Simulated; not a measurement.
Start from HfC in the rock salt structure (space group Fm-3m, No. 225; a = 4.607 Å; relaxed with 0.1 eV smearing).

Structures relaxed with PBEsol (PAW; 420 eV plane waves; no spin-orbit coupling).

Base:

Simulated powder pattern, Cu Kα, λ = 1.54184 Å (kinematic, ideal powder, no thermal factors, no anomalous dispersion; the 8 strongest lines at most, above 2 %, up to 2θ = 90°):

| 2θ (°) | I/Imax (%) | hkl |
|---|---|---|
| 33.70 | 100 | (111) |
| 39.10 | 64 | (200) |
| 56.50 | 44 | (220) |
| 67.42 | 44 | (311) |
| 70.85 | 15 | (222) |
| 84.03 | 7.3 | (400) |

Perturbation: every lattice vector is stretched by 1.00 %, atoms relaxed at fixed cell.

Task: Where do the lines fall after the change?

Result: 
Simulated powder pattern, Cu Kα, λ = 1.54184 Å (kinematic, ideal powder, no thermal factors, no anomalous dispersion; the 8 strongest lines at most, above 2 %, up to 2θ = 90°):

```csv
2θ (°),I/Imax (%),hkl
33.35,100,(111)
38.70,64,(200)
55.89,44,(220)
66.66,44,(311)
70.05,15,(222)
83.01,7.3,(400)
```

The indices refer to the base's conventional cell; one index is shown for lines that coincide.

The cells carry an imposed strain or load. No phonon test of stability was made. All final runs are without spin polarisation.
